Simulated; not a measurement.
A (0001) superlattice of 6 layers of GaN and 6 of Al0.625Ga0.375N (both in the wurtzite type), in-plane lattice that of GaN; the cell holds Ga33N48Al15 (the alloy is one fixed pattern in a 16-atom cell, repeated, and so ordered). The layers are 15.7 Å (GaN) and 15.2 Å (Al0.625Ga0.375N) thick, and the averaged potential energy of an electron has a slope of -2.3 MV/cm × e in GaN.

Level of theory: PBE (plane waves to 420 eV, PAW). Scalar-relativistic, without spin–orbit coupling. Its k-point mesh 4×4×1, Fermi–Dirac width 0.01 eV.

Q: What slope does periodicity ask of Al0.625Ga0.375N, and what drop builds up across GaN?

A: The potential must return over a period, so the slope in Al0.625Ga0.375N is −(-2.3) × 15.7 / 15.2 = +2.4 MV/cm × e if the steps at the two interfaces cancel; the supercell shows +2.5. The drop across GaN is 0.36 eV.
